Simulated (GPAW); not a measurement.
# Short convergence ladders for AlSb (R3m, 2 atoms in the cell)

```
CELL_PARAMETERS angstrom
      0.00000     3.06079     3.06079
      3.06079     0.00000     3.06079
      3.06079     3.06079     0.00000
ATOMIC_POSITIONS crystal
  Al 0.00472 0.00472 0.00472
  Sb 0.25000 0.25000 0.25000
```

Base method: PBE, LCAO dzp, GPAW PAW datasets PBE (gpaw-data 1.0.1) (GPAW).

Base settings: mode = lcao; h = 0.18 Å; basis = dzp; xc = PBE; kpts = 3 3 3; mesh shift (steps) = 0 0 0; occupations.name = fermi-dirac; occupations.width = 0.01 eV; convergence.forces = 0.001 eV/Å; symmetry.symmorphic = false.

Core times come from one kind of shared machine, to one figure; runs under 30 s give none.

**The real-space grid spacing h**

The second cell is the first with its lattice scaled by 0.98.

The mesh stays at the base's, so the ladder's end is converged at best in this setting alone.

Only quantities that move along the ladder and can be compared are tabulated; the gap is left out on so coarse a mesh.

```tsv
h	free energy less the last step's (meV/atom)	energy of the compressed cell less the first (meV/atom)	largest difference of a force vector from the last step's (eV/Å)	core time / last (rough)
0.255 Å	234.22	47.85	0.018	–
0.201 Å	57.35	63.69	0.005	–
0.164 Å	17.20	67.46	0.001	–
0.136 Å	5.65	68.57	0.002	0.4
0.127 Å	1.64	69.15	0.005	0.7
0.116 Å	0.00	70.80	0.000	1
```

Coarsest h that holds the energy of the compressed cell less the first within 2 meV/atom: not settled: the last two steps still differ by 1.6 meV/atom, over half the tolerance, so the ladder does not show it. That last rise is an artefact of the grid: the number of grid points is rounded, so at 0.116 Å the first cell gets a finer grid while the compressed cell keeps the one it had at 0.127 Å.

Coarsest h that holds the free energy within 5 meV/atom of the last step, with all finer ones: 0.127 Å; the step before is off by 5.7 meV/atom.

Coarsest h that holds the forces within 0.01 eV/Å of the last step, with all finer ones: 0.201 Å; the step before is off by 0.018 eV/Å.

**The setting basis**

Moved along: basis.

The second cell is the first with its lattice scaled by 0.98.

The mesh stays at the base's, so the ladder's end is converged at best in this setting alone.

The sets are ordered by size and need not be nested.

Only quantities that move along the ladder and can be compared are tabulated; the gap is left out on so coarse a mesh.

```tsv
basis (functions)	free energy less the last step's (meV/atom)	energy of the compressed cell less the first (meV/atom)	largest difference of a force vector from the last step's (eV/Å)
sz(dzp) (13)	677.70	90.19	0.117
szp(dzp) (23)	207.42	70.83	0.035
dz(dzp) (26)	382.84	71.32	0.004
dzp (36)	0.00	67.46	0.000
```

Coarsest basis (functions) that holds the forces within 0.02 eV/Å of the last step, with all finer ones: dz(dzp) (26); the step before is off by 0.035 eV/Å.

Coarsest basis (functions) that holds the energy of the compressed cell less the first within 2 meV/atom: not settled: the last two steps still differ by 3.9 meV/atom, over half the tolerance, so the ladder does not show it.

Coarsest basis (functions) that holds the free energy within 5 meV/atom: not settled: the last two steps still differ by 380 meV/atom, over half the tolerance, so the ladder does not show it.

On the base run: the starting cell has typed, rounded lattice constants, without a prior relaxation at this level. Its lattice was rescaled by up to half a per cent. One atom was moved a little off its site on purpose. Values carry the incompleteness of an atom-centred basis.

Left out of this page: 10 runs of the series outside the window shown, repeating another row's setting, or not comparable.
